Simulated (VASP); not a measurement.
# BaTiO3: band gap against strain

BaTiO3 (cubic perovskite, Pm-3m, 13.127 Å³/atom and stress up to 0.24 GPa in the relaxed cell, cube axes along x, y and z) under an equal strain ε along all three axes. PBE in VASP (plane waves, PAW), 600 eV, 8×8×8 Γ-centred mesh, Gaussian smearing 0.05 eV; ions are relaxed, or left where forces stay under 0.02 eV/Å, within the symmetry of each cell. Gaps are the smallest on the run's k-mesh, which can miss an edge that lies off it, without spin-orbit coupling; in all rows the valence edge lies at about 1.3 Å⁻¹ from Γ and the conduction edge at Γ.

Here s stands for strain and Eg for gap.

```csv
strain (%),gap (eV)
-1.50,1.79
-1.00,1.76
-0.50,1.73
0.00,1.70
0.50,1.67
1.00,1.64
1.50,1.61
3.00,?
```

Fit Eg of the 7 rows that show it with a straight line. Means: s 0, Eg 1.700. About the means, the sum of products is -0.42000 and the sum of squares of s is 7.0000; the slope is their ratio. Least squares gives Eg = 1.700 - 0.0600·s. Residuals (row less fit): 0.000, 0.000, 0.000, 0.000, 0.000, 0.000, 0.000; standard error 0.000 (degrees of freedom: 5). Over these rows the gap moves by about -6 eV per unit strain, or -2.0 eV per unit of ln V.

Task: Estimate the missing Eg (s = 3.00); what did the run itself give?

Result: Eg = 1.700 - 0.0600 × 3.0 = 1.520 eV. The calculation gives 1.52 eV, which the fit meets to the printed digits. The row lies outside the fitted rows, so this is an extrapolation. The fitted gaps are rounded to 0.01 eV, so the zero residuals show a straight line only to that precision.

The primitive cell can neither tilt nor turn polar against its symmetry, as such crystals can under strain. Other structures, which can take over under pressure, weren't tried. BaTiO3 is here the ideal cubic form; the compound distorts at low or room temperature. Rows are the converged runs of the series near zero and its far end; series whose fitted rows scatter by over a few per cent of the range, as at a crossing or softening among them, aren't shown in this form, nor equations of state whose B0' disagrees with the runs' pressures. Most that stay on the fit to the last digits aren't either.
